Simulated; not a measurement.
Cohesive energy of CdSiAs₂ (I-42d, No. 122; start mp-3078) at several levels of theory

No measured value is used here.

| level (code) | value (eV/atom) | cell (Å³/atom) |
|---|---|---|
| PBE | 2.94 | 24.72 |
| PBEsol | 3.34 | 23.65 |
| r²SCAN | … | 23.93 |

Task: Fill in the missing entries.

Result: 
- r²SCAN, value (eV/atom): 3.07

PBE, PBEsol, r²SCAN: the relaxation could not lower the start's symmetry, so the cell can be a saddle point above a distorted one. Each level is taken at its own relaxed cell. Cutoffs differ between the levels. The program's density-functional and Hartree–Fock values are scalar-relativistic unless marked +SOC, with PAW data made under PBE.

A start named mp-… is a Materials Project structure, which can be a computed phase never made.
